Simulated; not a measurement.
**Response to strain in Te**

The reference is Te (space group P3_121, No. 152; made of chains).

```yaml
crystal:
  lattice:
    - [4.52111, 0.00000, 0.00000]
    - [-2.26056, 3.91540, 0.00000]
    - [0.00000, 0.00000, 5.95492]
  atoms:
    - { symbol: Te, position: [0.26812, 0.00000, 0.33333] }
    - { symbol: Te, position: [0.00000, 0.26812, 0.66667] }
    - { symbol: Te, position: [0.73188, 0.73188, 0.00000] }
```

Cartesian axes are those of the cell as printed.

Strains are applied to the cell and any free atomic positions relax; under biaxial strain the out-of-plane vector relaxes too.

The values are results of an electronic-structure code, PBE, PAW, cutoff 420 eV, no SOC, earlier PAW set, not measurements.

Notes on the quantities. pressure: mean of the normal stresses, compression positive.

```json
[
 {"change": "base", "volume per atom": "35.14 Å³", "band gap": "0.23 eV", "pressure": "0.0 GPa"},
 {"change": "biaxial strain −2.56 %, plane normal [001], relaxed out of plane", "volume per atom": "___", "band gap": "zero", "pressure": "0.5 GPa"},
 {"change": "biaxial strain +0.17 %, plane normal [001], relaxed out of plane", "volume per atom": "35.22 Å³", "band gap": "0.24 eV", "pressure": "-0.02 GPa"},
 {"change": "biaxial strain +3.84 %, plane normal [001], relaxed out of plane", "volume per atom": "___", "band gap": "0.49 eV", "pressure": "-0.42 GPa"},
 {"change": "isotropic strain +2.82 %", "volume per atom": "38.20 Å³", "band gap": "0.21 eV", "pressure": "-1.41 GPa"},
 {"change": "isotropic strain +3.00 %", "volume per atom": "38.40 Å³", "band gap": "0.20 eV", "pressure": "-1.47 GPa"},
 {"change": "uniaxial strain ε_zz = −0.79 %", "volume per atom": "34.86 Å³", "band gap": "0.26 eV", "pressure": "___"},
 {"change": "tensor shear ε_xz = −3.55 %", "volume per atom": "35.09 Å³", "band gap": "zero", "pressure": "0.4 GPa"}
]
```

Some entries are withheld; estimate them.


- biaxial strain −2.56 %, plane normal [001], relaxed out of plane, volume per atom: 33.93 Å³
- biaxial strain +3.84 %, plane normal [001], relaxed out of plane, volume per atom: 37.08 Å³
- uniaxial strain ε_zz = −0.79 %, pressure: 0.28 GPa

With Te present, leaving out spin-orbit coupling can change the band edges. Stability against distortions was not tested. No dispersion term is included, though the crystal is made of layers, chains or molecules, so its spacings can come out too wide. Gaps under 0.05 eV, about the width of the smearing, are given as zero. A zero or small gap of Te can be the functional's error rather than a property of the material.
